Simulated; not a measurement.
Ti vacancy (V_Ti) in TiB2 (P6/mmm) (start: the Ti site; 144-site cell, 4×4×4 Γ-centred sampling), charge 0. Method: PBE, PAW (plane waves to 420 eV).

```
Quantity                                    Value
--------------------------------  ---------------
total energy of the defect cell   -132600.3995 eV
total energy of the perfect cell  -135105.3336 eV
μ(Ti) in hcp Ti, atoms added −1     -2499.6668 eV
Δμ(Ti), B-rich                          -3.198 eV
```

Problem. Work out the formation energy.

Solution. E_f = E(defect) − E(perfect) − Σ n μ = 2504.934 − (2502.865) = 2.07 eV.
